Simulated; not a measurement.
Lattice thermal conductivity of KI in the rock salt structure at 300 K from the linearised phonon Boltzmann equation (three-phonon plus isotope scattering) (plane waves, PAW). Reference run: PBEsol, third-order constants from a 54-atom supercell out to 7.4 Å, harmonic mesh 3×3×3, k mesh 6×6×6, scattering mesh 13×13×13. Each functional is run at its own zero-pressure lattice constant, so the changes include that of the volume. Spin-orbit coupling is not included. Unless called populations, κ holds the coherence term between modes besides the Boltzmann populations.

| run | highest ν (THz) | κ (W/m/K) |
|---|---|---|
| PBEsol, reference | 4.03 | 2.2 |
| LDA | 4.37 | (withheld) |
| PBE | 3.81 | 1.4 |

Some entries are withheld; supply them.


- LDA, κ (W/m/K): 5.7

The program is an electronic-structure code.
